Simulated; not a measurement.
Terminations of the (111) surface of germanium (Ge plane on top), measured from the surface 'H on every top atom'. Atoms come from or go to: Ag: fcc Ag, Au: fcc Au, Bi: rhombohedral Bi, Br: ½ Br2(g), Ga: alpha gallium, Ge: germanium, H: ½ H2(g), O: ½ O2(g), P: black phosphorus, S: ⅛ S8(g). ΔE is the energy of forming the row's surface from that one (negative: more stable at these reservoirs); the vacuum level's shift is aligned on the shared bottom. No zero-point or thermal terms. These are constructed structures in small cells; real faces may alloy, dewet or reconstruct in larger ones, and not all known structures of the face are among them. Slabs of about 13 Å, Fermi-Dirac smearing of 0.025 eV. Bottom of the slabs: H caps. Relaxed from the named starts with such symmetry as they have, on meshes of like density; energies extrapolated to zero smearing; spin only where a row says so; no spin-orbit coupling, no U. Brackets mark spin-polarised runs, whose order is one that fits the cell. Where a second, spin-polarised start was run, the lower counts. A dash marks a value that is undefined for that row (no clear gap, or no work function of a gapped slab) or was not read reliably on its mesh.

The numbers are results of PBE (plane waves to 420 eV, PAW), not measurements.

```csv
surface,atoms added per 1x1,ΔE per 1x1 (eV),shift of the vacuum level (eV),work function (eV)
(√3x√3)R30° Ga adatom at T4,"+0.333 Ga, -1 H",(withheld),-0.13,4.21
SH on every top atom,+1 S,-0.63,0.71,–
"full P adlayer on top sites [spin start, no net moment]","-1 H, +1 P",1.70,1.22,5.63
"full Bi adlayer on top sites [spin start, no net moment]","+1 Bi, -1 H",0.34,-0.26,4.10
(√3x√3)R30° Bi adatom at T4,"+0.333 Bi, -1 H",(withheld),-0.55,3.83
OH on every top atom,+1 O,(withheld),0.55,–
Br on every top atom,"+1 Br, -1 H",-1.10,1.23,–
2x2 Ge vacancy,"-0.25 Ge, -1 H",(withheld),0.47,4.90
(√3x√3)R30° Au adatom at T4,"+0.333 Au, -1 H",0.81,0.33,4.82
"2x1 π-bonded chains, buckling started one way",-1 H,0.57,0.02,–
"2x2 Ge adatom at T1 [spin start, no net moment]","+0.25 Ge, -1 H",1.03,0.11,4.55
(√3x√3)R30° Ag adatom at H3,"+0.333 Ag, -1 H",0.83,0.05,4.52
```

Problem. Some entries are withheld; supply them.

Solution. 
- (√3x√3)R30° Ga adatom at T4, ΔE per 1x1 (eV): 0.41
- (√3x√3)R30° Bi adatom at T4, ΔE per 1x1 (eV): 0.35
- OH on every top atom, ΔE per 1x1 (eV): -2.50
- 2x2 Ge vacancy, ΔE per 1x1 (eV): 0.68
